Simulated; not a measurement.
Structure of liquid or glassy (it is in mid-quench) In48Zn24O96 (periodic cell): The frame is taken from the quench, at a set temperature of 1667 K (mean kinetic temperature of the ramp that ends there 1752 K), run with the CHGNet potential and a short-range wall. O atoms were pushed apart under 1.9 Å during the dynamics, to hinder bonds among them. The volume is set by the preparation, not predicted. It is a model cell: composition and starting density were chosen by hand, and all elements were melted together. Levels lie close to the Fermi energy in this frame, and no moments were tried. The stretch lasted under a few ps.

```xyz
168
Lattice="13.1347 0.0000 0.0000 0.0000 13.1347 0.0000 0.0000 0.0000 13.1347" Properties=species:S:1:pos:R:3 pbc="T T T"
In    11.0281     6.0460    12.8610
In     1.6651     8.4345     8.4751
In     6.9623     8.0608     1.3092
In     9.2893     5.9504     3.0996
In    12.9398     0.2982     6.4052
In     3.5420    12.9697     1.2198
In     6.8937     4.9750     0.1204
In     2.1382     1.8273    12.1279
In    10.0454    11.4046     9.4966
In     8.0384     8.5002     4.9953
In     6.0902     9.2881     7.5756
In     6.1189     3.4103     9.6226
In     1.0374    12.9636     3.2960
In     5.1044    10.2940     3.3006
In    12.2699     2.1307     8.6726
In     7.9044    11.8006     7.1043
In    10.3359    12.5495     3.1629
In    10.6773     2.7451    11.3060
In     0.1933     5.7500     3.1627
In     4.2528     0.6010    10.4042
In    12.8874    12.8757    10.2153
In     0.9597     5.1070     0.1524
In    10.9142     7.3821     6.4315
In     6.9837    11.7262     1.0821
In     7.9976     0.9053     9.4645
In     6.1568     7.4074    10.5258
In     0.2321     5.2928     8.6909
In     3.2811     4.1393     6.1340
In     6.0468     5.7437     4.0036
In     6.2611     1.5045    12.7982
In     8.7710     5.2448    10.8191
In    12.1876     2.5242     1.5633
In     1.8952    11.2693    10.9684
In     4.0776    10.3296     9.3024
In     6.8714     2.1288     5.8278
In     7.3685    12.6942     4.0018
In     3.9634     5.5433    12.2406
In     6.3497     3.1311     2.7749
In     3.0396     3.7253     2.3805
In     4.2948     6.3810     8.2418
In     6.4163    10.5433    11.2225
In     9.9180     3.2322     4.1817
In     7.5660     5.4444     7.0159
In    11.4773     9.9966    12.6341
In     8.5531     7.9410     9.0300
In     1.9270    10.2215     5.4343
In     9.4632    12.9402    12.8305
In     4.0565     1.0532     4.8107
Zn     8.8656     8.8196    12.5685
Zn    10.2100     8.7554     2.3438
Zn     4.0226     7.8990     5.6316
Zn     2.2633     7.9105     3.0840
Zn     4.0948     9.5928     0.5539
Zn     9.4060     3.0168     7.6795
Zn     9.4219     3.1505     0.9900
Zn    12.2634     9.5380     4.0425
Zn     0.8155    10.6739     1.4785
Zn     1.6819     8.1848    12.0959
Zn     4.4318     6.7220     2.1760
Zn     2.5538     4.6062     9.9564
Zn    11.7795     4.5284     6.1413
Zn    12.6106     7.7173     1.4127
Zn    11.8049     7.4312    10.0388
Zn     3.5519     2.6468     8.3538
Zn     4.5693    12.2366     6.7546
Zn     0.8401     2.9733     5.1637
Zn    12.7479    10.1880     7.4892
Zn     2.4807    13.0288     7.6798
Zn    10.6534    11.0495     5.4266
Zn     9.9960     0.8830     6.1083
Zn     0.8865     6.9878     5.4555
Zn    12.5027     0.2329     0.0697
O      5.9907     4.5591    11.5956
O     10.5257     7.6330     8.5520
O     12.9327     9.1282     9.0935
O      2.4155     3.9912    12.4755
O     12.6037     6.2019     6.8974
O      6.1713     6.0841     1.8467
O      8.9916    11.9806     5.1511
O      0.7289    11.0214     3.8699
O      7.1253     9.9740     0.0436
O      2.6142     8.9165    10.4632
O      4.9958     8.7827     1.9118
O      1.9996     4.2931     8.1653
O      3.1225     1.1997     2.6738
O      1.5718     4.5785     5.0295
O      9.0631     4.7579    12.7489
O      9.9541     7.8532     4.1435
O      3.5821     6.2993     6.4584
O      4.8190    11.8301    10.8423
O      3.4542     2.5682    10.2305
O     10.3358     1.7498    13.1345
O     12.2193     9.0638     5.9229
O      8.8577     7.9450     1.2644
O     10.2618    13.1163    10.6041
O      7.3023    10.0972     6.2377
O      4.1069     8.5218     8.4049
O      9.9458     1.5252     8.4378
O      3.3034     2.0773     6.5261
O      7.0352     2.4224     7.9889
O     10.5363     3.6271     2.2084
O      0.8650     6.9691     9.6381
O      2.1256     6.0965     2.3411
O      6.4693    13.0221     5.9140
O      0.9346     3.8456     1.6001
O     11.5987     2.1269     6.4466
O      4.2848    11.9248     4.7465
O      4.3211    10.3470     6.9949
O      7.1239    10.8057     3.2180
O     11.8484     4.0741     8.2594
O     11.2289    11.9002     0.6599
O      3.3168     9.3963     3.9821
O      6.2649     7.8681     5.7893
O      2.2638     8.3631     6.3289
O      8.3582     3.0090    10.3977
O      6.2838     7.0556     8.2336
O     11.7395    12.2712     8.5684
O      4.2617     6.6278     3.8878
O     12.5108     1.8109    10.6831
O      0.6436     1.4758     0.3386
O      7.9094     4.6319     3.3085
O      7.3844    12.6397    12.3218
O      8.1625     7.2725    11.3512
O     10.8360     5.4844    10.2913
O      5.8303     0.4735     1.5608
O      1.8611     0.1690    10.9032
O      6.2190     1.5199     4.0689
O      0.2476     7.9738     3.6678
O      8.4998    12.9078     2.1033
O      4.3762     3.8807     3.9569
O     11.4375     6.1675     1.8065
O     11.2638    12.9003     5.0451
O     12.4191     9.6909     1.5047
O      6.6756     4.5253     5.4919
O      4.1648     0.3969     8.4172
O      8.6224     7.3865     6.8011
O      6.0820     1.5105    10.6158
O     10.9231    10.4983     3.4007
O      7.1151     7.6014     3.3160
O      4.6521     4.1474     1.2228
O      4.0113     5.7505    10.2830
O     10.7099     5.5324     4.8613
O      2.0382     9.4793     0.2923
O      1.2030    12.4645     1.1310
O      7.7403     5.5633     9.0492
O      4.8556     4.1420     8.0252
O      0.9762     1.3292     8.0145
O      1.4342     0.9785     5.1762
O      7.2542     9.2001     9.8114
O     13.1079    11.2921    12.0987
O      7.4717     2.8534     0.5833
O      4.6895    11.3458     1.1807
O      8.7317     1.3140     4.5712
O      9.9908    10.8801     7.3024
O     11.8595     3.7126    12.9004
O      8.9363     3.6538     5.9709
O     12.9987     6.7890    12.8896
O      5.4008     7.0280    12.7677
O     10.7947     8.1607    12.2334
O      5.0040     9.0052    11.7581
O      0.8647    11.4554     6.7895
O     12.2007     3.7367     4.4451
O      9.6345    10.3764    11.4595
O      2.4524    11.6783     9.1481
O      4.0938     1.2425    12.6369
O     12.0044     0.6872     2.4528
O      7.7065    12.0094     9.1249
O      2.5420     6.6401     0.2698
```

The numbers are results of PBE, scalar-relativistic without spin-orbit coupling (plane waves to 420 eV, PAW), not measurements. Sampling: the zone centre alone; Fermi-Dirac width 0.1 eV; no spin polarisation. One k-point is coarse where levels lie close to the Fermi energy, as here: forces can move by some tenths of an eV/Å on a denser mesh.

### Question
What static pressure (without the ions' kinetic part) does the frame have on this sampling and cutoff?

### Answer
3.78 GPa

### Question
Which atoms bear the largest forces, and how large is the r.m.s. force component?

### Answer
In33 (4.96 eV/Å along [-0.16, -0.70, 0.69]), Zn59 (4.91 eV/Å along [-0.29, 0.21, -0.93]), In3 (4.90 eV/Å along [-0.99, 0.16, -0.05]), In4 (4.67 eV/Å along [0.71, 0.70, 0.07]), O105 (4.51 eV/Å along [-0.09, -0.38, 0.92]), Zn55 (4.49 eV/Å along [-0.73, -0.15, -0.67]), O94 (4.08 eV/Å along [0.99, -0.07, -0.12]), In35 (4.04 eV/Å along [0.53, 0.39, 0.75]). The r.m.s. component is 1.27 eV/Å.
